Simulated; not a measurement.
```xyz
16
Lattice="3.5913 0.0000 0.0000 -1.7957 3.1102 0.0000 0.0000 0.0000 45.8600" Properties=species:S:1:pos:R:3 pbc="T T T"
S      1.7957     1.0367     9.1023
Ga     0.0000     2.0735    10.1946
Ga     0.0000     2.0735    12.6438
S      1.7957     1.0367    13.7315
S      0.0000     0.0000    16.7831
Ga     0.0000     2.0735    17.8703
Ga     0.0000     2.0735    20.3184
S      0.0000     0.0000    21.4056
S      1.7957     1.0367    24.4544
Ga     0.0000     2.0735    25.5416
Ga     0.0000     2.0735    27.9897
S      1.7957     1.0367    29.0769
S      0.0000     0.0000    32.1285
Ga     0.0000     2.0735    33.2162
Ga     0.0000     2.0735    35.6654
S      0.0000     0.0000    36.7577
```

Computed with PBE+D3(BJ) (plane waves to 420 eV, PAW). No spin–orbit coupling; PBE gaps are too small against experiment. Its k-point mesh 9×9×1, Fermi–Dirac width 0.01 eV. A dipole correction is on.

Problem. Name the layers and their stacking, and give its gap.

Solution. 4 layers of GaS, started at antiparallel, shifted by (2/3,1/3) (facing atoms over hollows or bridges).
| Item | Value |
|---|---|
| step of the vacuum level across the stack (top less bottom) | 0.00 eV |
| PBE gap over the mesh and listed points off it | 1.76 eV, indirect (lowest direct gap 1.82 eV) |
| valence and conduction edges under the vacuum level of the lower face | 5.68 and 3.92 eV |
